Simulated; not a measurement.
Start from AlN in the zinc blende structure (space group F-43m, No. 216).

```
CELL_PARAMETERS angstrom
      0.00000     2.18887     2.18887
      2.18887     0.00000     2.18887
      2.18887     2.18887     0.00000
ATOMIC_POSITIONS crystal
  Al 0.00000 0.00000 0.00000
  N  0.25000 0.25000 0.25000
```

Cartesian axes are those of the cell as printed.

Method: PBEsol, PAW, 420 eV (without spin-orbit coupling).

Base values:

| Property | Value |
|---|---|
| Shortest interatomic distance | 1.896 Å |
| Band gap | 3.19 eV |
| Smallest direct gap | 4.06 eV |

The change: the cell is stretched by 2.00 % along z with no lateral relaxation, atoms relaxed at fixed cell.

### Question
Predict the new shortest interatomic distance.

### Answer
The shortest interatomic distance grows by 0.0127 Å (1.896 Å → 1.908 Å).

### Question
What happens to the band gap?

### Answer
The band gap shrinks by 0.07 eV to 3.12 eV.

### Question
How does this affect the smallest direct gap?

### Answer
The smallest direct gap shrinks by 0.20 eV (4.06 eV → 3.86 eV).

### Question
What does the calculation give for the stress after the change?

### Answer
The stress (xx, yy, zz, yz, xz, xy; compression positive) comes out as (-2.93, -2.93, -5.69, 0.00, 0.00, 0.00) GPa.

The starting cell is relaxed to nearly zero stress; only the stretched cell carries an imposed strain. Stability against distortions was not tested. This is not the structure that AlN has at room temperature and ambient pressure.
